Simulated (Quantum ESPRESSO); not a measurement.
## A self-consistent single point of SrGe₂Ir₂ (I4/mmm, 5 atoms in the cell) with Quantum ESPRESSO

Method of the run: PBEsol, PSlibrary PAW (PBE) pseudopotentials (plane waves; Quantum ESPRESSO).

Input:

```fortran
&control
    calculation = 'scf',
    prefix = 'sr(geir)2',
    outdir = './tmp/',
    pseudo_dir = './',
    tprnfor = .true.,
    tstress = .true.,
/
&system
    ibrav = 0,
    celldm(1) = 11.6500136146,
    nat = 5,
    ntyp = 3,
    ecutwfc = 45,
    ecutrho = 450,
    occupations = 'smearing',
    smearing = 'gaussian',
    degauss = 0.0099958,
    input_dft = 'pbesol',
/
&electrons
    conv_thr = 1.0d-9,
    mixing_beta = 0.3,
/
ATOMIC_SPECIES
Sr    87.6200  Sr.pbe-spn-kjpaw_psl.1.0.0.UPF
Ge    72.6300  Ge.pbe-n-kjpaw_psl.1.0.0.UPF
Ir   192.2170  Ir.pbe-n-kjpaw_psl.1.0.0.UPF
ATOMIC_POSITIONS alat
Sr    0.0000000000    0.0000000000    0.0000000000
Ge    0.0000000000    0.0000000000    0.6460156349
Ge    0.0000000000    0.0000000000    1.1060812295
Ir    0.3409832433    0.0000000000    0.4380242161
Ir    0.0000000000    0.3409832433    0.4380242161
K_POINTS automatic
7 7 7  0 0 0
CELL_PARAMETERS alat
  -0.3409832433     0.3409832433     0.8760484322
   0.3409832433    -0.3409832433     0.8760484322
   0.3409832433     0.3409832433    -0.8760484322
```

Output (repeated stretches shortened):

```
     file Sr.pbe-spn-kjpaw_psl.1.0.0.UPF: wavefunction(s)  4P renormalized
     file Ir.pbe-n-kjpaw_psl.1.0.0.UPF: wavefunction(s)  6P 5D renormalized

     Message from routine setup:
     using ibrav=0 with symmetry is DISCOURAGED, use correct ibrav instead
     G-vector sticks info
     --------------------
     sticks:   dense  smooth     PW     G-vecs:    dense   smooth      PW
     Sum        4109    1629    501               103937    26191    4425

     bravais-lattice index     =            0
     lattice parameter (alat)  =      11.6500  a.u.
     unit-cell volume          =     644.2189 (a.u.)^3
     number of atoms/cell      =            5
     number of atomic types    =            3
     number of electrons       =        36.00
     number of Kohn-Sham states=           22
     kinetic-energy cutoff     =      45.0000  Ry
     charge density cutoff     =     450.0000  Ry
     scf convergence threshold =      1.0E-09
     mixing beta               =       0.3000
     number of iterations used =            8  plain     mixing
     Exchange-correlation= PBESOL
                           (   1   4  10   8   0   0   0)

     crystal axes: (cart. coord. in units of alat)
               a(1) = (  -0.340983   0.340983   0.876048 )
               a(2) = (   0.340983  -0.340983   0.876048 )
               a(3) = (   0.340983   0.340983  -0.876048 )

     reciprocal axes: (cart. coord. in units 2 pi/alat)
               b(1) = (  0.000000  1.466348  0.570745 )
               b(2) = (  1.466348  0.000000  0.570745 )
               b(3) = (  1.466348  1.466348  0.000000 )

     ./Sr.pbe-spn-kjpaw_psl.1.0.0.UPF
     Pseudo is Projector augmented-wave + core cor, Zval = 10.0
     Shape of augmentation charge: PSQ
     Using radial grid of 1221 points,  6 beta functions with:
     Q(r) pseudized with 0 coefficients

     ./Ge.pbe-n-kjpaw_psl.1.0.0.UPF
     Pseudo is Projector augmented-wave + core cor, Zval =  4.0
     Shape of augmentation charge: PSQ
     Using radial grid of 1207 points,  4 beta functions with:
     Q(r) pseudized with 0 coefficients

     ./Ir.pbe-n-kjpaw_psl.1.0.0.UPF
     Pseudo is Projector augmented-wave + core cor, Zval =  9.0
     Shape of augmentation charge: PSQ
     Using radial grid of 1277 points,  6 beta functions with:
     Q(r) pseudized with 0 coefficients

     atomic species   valence    mass     pseudopotential
     Sr               10.00    87.62000     Sr( 1.00)
     Ge                4.00    72.63000     Ge( 1.00)
     Ir                9.00   192.21700     Ir( 1.00)

     16 Sym. Ops., with inversion, found

   Cartesian axes

     site n.     atom                  positions (alat units)
         1        Sr     tau(   1) = (   0.0000000   0.0000000   0.0000000  )
         2        Ge     tau(   2) = (   0.0000000   0.0000000   0.6460156  )
         3        Ge     tau(   3) = (   0.0000000   0.0000000   1.1060812  )
         4        Ir     tau(   4) = (   0.3409832   0.0000000   0.4380242  )
         5        Ir     tau(   5) = (   0.0000000   0.3409832   0.4380242  )

     number of k points=    40  Gaussian smearing, width (Ry)=  0.0100
                       cart. coord. in units 2pi/alat
        k(    1) = (   0.0000000   0.0000000   0.0000000), wk =   0.0058309
        k(    2) = (   0.2094782   0.2094782   0.0000000), wk =   0.0233236
        k(    3) = (   0.4189565   0.4189565   0.0000000), wk =   0.0233236
   [... 37 lines left out ...]

     Dense  grid:   103937 G-vectors     FFT dimensions: (  80,  80,  80)

     Smooth grid:    26191 G-vectors     FFT dimensions: (  50,  50,  50)

     Initial potential from superposition of free atoms

     starting charge      35.9908, renormalised to      36.0000

     Self-consistent Calculation

     iteration #  1     ecut=    45.00 Ry     beta= 0.30
     Davidson diagonalization with overlap
     ethr =  1.00E-02,  avg # of iterations =  3.9

     Threshold (ethr) on eigenvalues was too large:
     Diagonalizing with lowered threshold

     Davidson diagonalization with overlap
     ethr =  5.37E-04,  avg # of iterations =  5.1

     total energy              =   -2002.01444687 Ry
     estimated scf accuracy    <       0.14033336 Ry

     iteration #  2     ecut=    45.00 Ry     beta= 0.30
     Davidson diagonalization with overlap
     ethr =  3.90E-04,  avg # of iterations =  3.4

     total energy              =   -2002.04219310 Ry
     estimated scf accuracy    <       0.03528376 Ry

     iteration #  3     ecut=    45.00 Ry     beta= 0.30
     Davidson diagonalization with overlap
     ethr =  9.80E-05,  avg # of iterations =  3.6

     total energy              =   -2002.04349525 Ry
     estimated scf accuracy    <       0.00972825 Ry

   [... 9 blocks of this kind left out ...]

     iteration # 13     ecut=    45.00 Ry     beta= 0.30
     Davidson diagonalization with overlap
     ethr =  1.24E-10,  avg # of iterations =  3.5

     total energy              =   -2002.04561537 Ry
     estimated scf accuracy    <       0.00000003 Ry

     iteration # 14     ecut=    45.00 Ry     beta= 0.30
     Davidson diagonalization with overlap
     ethr =  9.39E-11,  avg # of iterations =  2.0

     End of self-consistent calculation

          k = 0.0000 0.0000 0.0000 (  3297 PWs)   bands (ev):

   -23.2683  -5.3808  -5.3808  -5.3459   0.0207   2.6173   5.4217   6.8943
     6.9616   6.9616   8.0205   9.0471   9.0471   9.5962  10.0729  10.7567
    11.0815  11.0815  12.1086  12.3761  14.7087  14.7088

          k = 0.2095 0.2095 0.0000 (  3304 PWs)   bands (ev):

   -23.2654  -5.4272  -5.4081  -5.3367   0.3842   2.6912   5.6843   6.5555
     7.2122   7.2725   7.8055   8.1472   9.4336   9.6051  10.0353  10.2005
    10.3355  10.8368  12.0978  12.5247  13.3154  15.6361

   [... 38 blocks of this kind left out ...]

     the Fermi energy is    11.6386 ev

!    total energy              =   -2002.04561538 Ry
     estimated scf accuracy    <          9.5E-10 Ry
     smearing contrib. (-TS)   =      -0.00109503 Ry
     internal energy E=F+TS    =   -2002.04452034 Ry

     The total energy is F=E-TS. E is the sum of the following terms:
     one-electron contribution =      14.07939950 Ry
     hartree contribution      =      23.24030454 Ry
     xc contribution           =     -78.49022206 Ry
     ewald contribution        =    -154.51076338 Ry
     one-center paw contrib.   =   -1806.36323894 Ry

     convergence has been achieved in  14 iterations

     Forces acting on atoms (cartesian axes, Ry/au):

     atom    1 type  1   force =     0.00000000    0.00000000    0.00000000
     atom    2 type  2   force =     0.00000000    0.00000000    0.01347904
     atom    3 type  2   force =     0.00000000    0.00000000   -0.01347904
     atom    4 type  3   force =    -0.00000000    0.00000000   -0.00000000
     atom    5 type  3   force =     0.00000000    0.00000000    0.00000000

     Total force =     0.019062     Total SCF correction =     0.000034

          total   stress  (Ry/bohr**3)                   (kbar)     P=      -12.23
  -0.00007488  -0.00000000   0.00000000          -11.01       -0.00        0.00
  -0.00000000  -0.00007488  -0.00000000           -0.00      -11.01       -0.00
   0.00000000  -0.00000000  -0.00009960            0.00       -0.00      -14.65

   JOB DONE.
```

The run converged in 14 iterations.

The starting cell comes from a database of computed structures (which also holds hypothetical and non-ambient phases and stackings), without a prior relaxation at this level. Spin polarisation is off.

Cost on one core of a shared machine: roughly 70 s.
